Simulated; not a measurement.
Starting structure for a constructed model of the (111) surface of fcc Pt, a layer of Fe in place of the third plane (bottom of the slab: a bare face, its two planes held).

```yaml
crystal:
  lattice:
    - [2.80721, 0.00000, 0.00000]
    - [-1.40361, 2.43112, 0.00000]
    - [0.00000, 0.00000, 27.50000]
  atoms:
    - { symbol: Pt, position: [0.33333, 0.66667, 0.29250] }
    - { symbol: Pt, position: [0.66667, 0.33333, 0.37585] }
    - { symbol: Pt, position: [0.00000, 0.00000, 0.45920] }
    - { symbol: Fe, position: [0.33333, 0.66667, 0.54167] }
    - { symbol: Pt, position: [0.66667, 0.33333, 0.62415] }
    - { symbol: Pt, position: [0.00000, 0.00000, 0.70750] }
```

Level of theory: PBE (plane waves to 420 eV, PAW).

Model: 6-atom slab, 11.4 Å thick at the start, 15x15x1 mesh, Fermi-Dirac 0.1 eV, dipole correction, 2 atoms held, the rest relaxed; held to the start's symmetry, so lower structures may exist; spin-polarised, no spin-orbit, no U. Held atoms (counted from 1): 1, 2.

**Question.** Which atoms move most when this structure relaxes, how far, and what energy is gained?

**Answer.** the energy falls by 0.26 eV. The run ends with a moment of 3.6 μB a cell. In PBE it lies 0.15 eV a 1x1 cell over the lowest computed structure of the same composition (a layer of Fe in place of the second plane). Moves over a fifth of the largest (Å, atoms counted from 1):

| atom | Δx | Δy | Δz |
|---|---|---|---|
| Pt5 | 0.00 | 0.00 | -0.35 |
| Pt6 | 0.00 | 0.00 | -0.27 |
| Fe4 | 0.00 | 0.00 | -0.13 |

Path of the relaxation:

| step | E − E_final (eV) | largest force component (eV/Å) |
|---|---|---|
| 1 | 0.256 | 1.475 |
| 2 | 0.050 | 0.420 |
| 3 | 0.006 | 0.188 |
| 4 | 0.001 | 0.103 |
| 5 | 0.000 | 0.005 |
| 6 | 0.000 | 0.005 |
